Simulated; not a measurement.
Consider this model of amorphous C$_{60}$N$_{6}$.

```xyz
66
Lattice="8.4972 0.0000 0.0000 0.0000 8.4972 0.0000 0.0000 0.0000 8.4972" Properties=species:S:1:pos:R:3 pbc="T T T"
C      5.5081     6.3046     0.6248
C      1.6481     6.7085     8.0000
C      3.6441     5.0748     2.6374
C      7.0653     4.4332     0.5442
C      7.3691     6.2063     4.3792
C      5.7475     4.9914     0.1400
C      6.2687     4.5155     2.9290
C      4.9972     5.0796     3.2944
C      0.2435     4.4709     3.6087
C      1.2115     1.9490     6.1486
C      7.7861     3.4447     8.1789
C      7.3890     5.0174     3.5973
C      7.2310     2.1474     0.0095
C      0.0746     8.3239     6.7605
C      0.3270     4.2978     7.8657
C      7.1616     1.3652     3.8137
C      7.8085     6.7769     0.0745
C      6.5272     7.2369     0.3542
C      6.8201     1.0056     7.8686
C      8.2323     5.3816     0.4802
C      3.5035     0.8137     7.5029
C      5.1615     0.9934     4.9413
C      6.5386     1.0591     5.0736
C      0.9082     5.4347     1.4477
C      4.9124     7.5689     6.8043
C      1.2371     0.5677     6.4477
C      2.3325     1.5699     2.6398
C      0.4534     2.5735     5.1174
C      0.3212     7.3541     7.7823
C      1.0282     1.4753     3.0821
C      6.8653     2.3804     1.5069
C      5.9398     0.1505     0.2146
C      0.0425     1.7748     3.9260
C      6.1320     7.5330     6.1469
C      1.2007     4.9353     2.7739
C      5.0188     5.8251     4.5855
C      3.5955     0.9459     3.1578
C      2.6424     5.1821     4.8966
C      2.4793     0.0616     6.8637
C      2.0162     2.6954     7.0046
C      3.8397     6.7009     6.5120
C      3.6231     4.2702     0.2225
C      3.1427     2.9315     0.5285
C      1.9428     5.9136     0.7216
C      3.3298     5.4385     1.1156
C      1.6558     4.6223     5.6948
C      6.1942     6.5492     5.0693
C      2.6148     7.1615     7.1390
C      0.0625     6.9662     4.3284
C      3.8321     5.8785     5.3625
C      4.3603     0.1499     2.1736
C      2.6221     2.4027     1.6071
C      1.6209     4.1431     7.1252
C      6.6058     1.3390     2.4431
C      3.0216     2.1188     7.8121
C      0.6679     3.9100     4.8875
C      4.2109     6.6241     1.0162
C      2.5298     5.0648     3.4245
C      7.0998     0.2769     6.4280
C      5.6397     0.5182     1.7158
N      4.6927     0.0790     7.7726
N      6.7012     3.6962     1.7764
N      1.0500     7.5495     4.0985
N      4.2108     1.3665     4.2511
N      4.8701     4.1172     8.2080
N      3.6452     7.6572     1.6225
```

Level of theory: PBE-D3(BJ), scalar-relativistic without spin-orbit coupling (plane waves to 420 eV, PAW).

Preparation: random packing, a CHGNet melt and quench, and a DFT relaxation. N atoms were pushed apart under 1.9 Å during the dynamics, to hinder bonds among them. The hot cell started wider than the set density and was brought back towards it in steps. It is the lowest in DFT energy of 2 quenches. It is a model cell: composition and starting density were chosen by hand, and all elements were melted together. The geometry includes D3(BJ) dispersion. A short ab initio anneal came between quench and relaxation. Its density started from a set value of 2.76 and ended at 2.18 g/cm³. Cooling (nominally 790 K/ps over its main leg) ran many orders faster than in experiment, which tends to leave more defects and strain. A cell of this size samples the disorder only roughly. The volume was free in the relaxation, at fixed shape. Stress components on the final sampling reach 6.5 GPa. On a 2×2×2 Γ-centred mesh force components of up to 0.22 eV/Å stay, since the relaxation ran on one k-point at (1/4, 1/4, 1/4).

Bonds are counted up to C-C 1.78 Å, C-N 1.72 Å, N-N 1.70 Å. Two cations that share two anions don't count as bonded, nor two that share one unless they lie closer than C-C 1.63 Å.

**Question.** Give the coordination numbers, mean bond lengths and angles.

**Answer.** 
```json
{
  "Mean coordination of C": "3.02 (4 with 2, 51 with 3, 5 with 4)",
  "Mean coordination of N": "2.17 (1 with 1, 3 with 2, 2 with 3)",
  "Mean C-C bond": "1.454 Å (spread 0.070 Å, 84 counted)",
  "Mean C-N bond": "1.367 Å (spread 0.102 Å, 13 counted)",
  "Bond angle at C": "mean 118.5°, spread 11.5°",
  "Bond angle at N": "mean 121.4°, spread 12.1°"
}
```

**Question.** Which atoms depart from the most common coordination of their element?

**Answer.** C4 has 4 (N62 1.48 Å, C6 1.49 Å, C11 1.50 Å, C20 1.51 Å); C20 has 4 (C4 1.51 Å, C17 1.51 Å, C24 1.52 Å, C15 1.66 Å); C22 has 2 (N64 1.23 Å, C23 1.39 Å); C30 has 2 (C33 1.33 Å, C27 1.38 Å); C32 has 4 (C19 1.49 Å, C18 1.53 Å, N61 1.56 Å, C60 1.57 Å); C45 has 4 (C57 1.48 Å, C42 1.50 Å, C44 1.52 Å, C3 1.60 Å); C49 has 2 (N63 1.17 Å, C5 1.41 Å); C52 has 2 (C43 1.31 Å, C27 1.36 Å); C59 has 4 (C14 1.57 Å, C34 1.60 Å, C19 1.64 Å, C23 1.66 Å); N61 has 3 (C25 1.41 Å, C21 1.42 Å, C32 1.56 Å); N62 has 3 (C31 1.35 Å, C7 1.48 Å, C4 1.48 Å); N63 has 1 (C49 1.17 Å).
